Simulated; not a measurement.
The starting structures come from a database of crystals and need not be the phases stable at ambient conditions.

Input:

```
CELL_PARAMETERS angstrom
      3.88967     0.00000     0.00000
      0.00000     3.88967     0.00000
      0.00000     0.00000     3.96905
ATOMIC_POSITIONS crystal
  Ti 0.50000 0.50000 0.50000
  Pb 0.00000 0.00000 0.00000
  O  0.50000 0.00000 0.50000
  O  0.00000 0.50000 0.50000
  O  0.50000 0.50000 0.00000
```

Space group of this cell: P4/mmm. The cell is strained (lengths across the current scaled by 0.98, ions clamped); by r2SCAN its mean pressure is 3.0 GPa.

Transport runs along the normal of the first two printed cell vectors, the (001) (indices of the unstrained crystal) plane of the conventional cell.

The gap is the functional's own, uncorrected, and κ follows it; spin-orbit coupling is left out. Mid-gap values are interpolated between the computed energies.

Question: State the band gap and the smallest decay constant κ at mid-gap according to the program with r2SCAN.

Answer: Gap 1.85 eV on a 8×8×8 mesh; κ = 0.207 1/Å, at the zone centre.
